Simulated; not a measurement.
Base system: FeSi (space group P2_13, No. 198; a = 4.448 Å; non-magnetic).

Structures relaxed with plane-wave PAW DFT at the PBE level (unnamed code 420 eV), scalar-relativistic without spin-orbit coupling, earlier PAW set.

Base:

Simulated powder pattern, Mo Kα, λ = 0.71073 Å (kinematic, ideal powder, no thermal factors, no anomalous dispersion; the 8 strongest lines at most, above 2 %, up to 2θ = 40°):

```json
[
 {"2θ (°)": "12.98", "I/Imax (%)": "18", "hkl": "(110)"},
 {"2θ (°)": "15.91", "I/Imax (%)": "14", "hkl": "(111)"},
 {"2θ (°)": "20.58", "I/Imax (%)": "100", "hkl": "(210)"},
 {"2θ (°)": "22.57", "I/Imax (%)": "51", "hkl": "(211)"},
 {"2θ (°)": "30.73", "I/Imax (%)": "13", "hkl": "(311)"},
 {"2θ (°)": "33.49", "I/Imax (%)": "7.0", "hkl": "(302)"},
 {"2θ (°)": "34.79", "I/Imax (%)": "30", "hkl": "(312)"},
 {"2θ (°)": "37.28", "I/Imax (%)": "8.1", "hkl": "(400)"}
]
```

One thing is altered: full substitution Fe → Os; the structure is relaxed again.

After the change:

Simulated powder pattern, Mo Kα, λ = 0.71073 Å (kinematic, ideal powder, no thermal factors, no anomalous dispersion; the 8 strongest lines at most, above 2 %, up to 2θ = 40°):

```
2θ (°)  I/Imax (%)    hkl
------  ----------  -----
12.05           54  (110)
14.77           25  (111)
19.10          100  (210)
20.94           45  (211)
28.49           17  (311)
31.03           20  (302)
32.24           26  (312)
39.76           23  (421)
```

The indices refer to each structure's own conventional cell; one index is shown for lines that coincide.

No phonon test of stability was made. Seeded moments were not kept for the base. All final runs are without spin polarisation.
